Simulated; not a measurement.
Band offset of AlSb/ZnTe (110) on AlSb by the potential line-up, from a (110) superlattice of 7 layers of AlSb and 7 of ZnTe (both in the zinc blende type), in-plane lattice that of AlSb; the cell holds Al7Sb7Zn7Te7; the substrate's cell, relaxed on its own mesh, departs from cubic by 0.1 %. Offsets are the edge of ZnTe less that of AlSb.

Level of theory: PBE (plane waves to 420 eV, PAW). No spin–orbit coupling; with elements this heavy it can move edges by tenths of an eV. Its k-point mesh 6×4×1, Fermi–Dirac width 0.01 eV.

```json
[
 {"quantity (eV)": "valence edge over the bulk's mean potential (PBE)", "AlSb": "1.776", "ZnTe": "0.592"},
 {"quantity (eV)": "conduction edge over the same (PBE)", "AlSb": "3.008", "ZnTe": "1.578"}
]
```

In the superlattice the mean electrostatic potential energy in ZnTe lies +0.817 eV against that in AlSb (PBE).

### Question
Work out the offsets and the type of alignment.

### Answer
Valence: 0.592 − (1.776) + (+0.817) = -0.367 eV. Conduction: 1.578 − (3.008) + (+0.817) = -0.613 eV. In PBE the junction is type II (staggered). PBE makes both gaps too small, and ZnTe's by more than AlSb's, so the true conduction offset can have the other sign, which would make the junction type I.
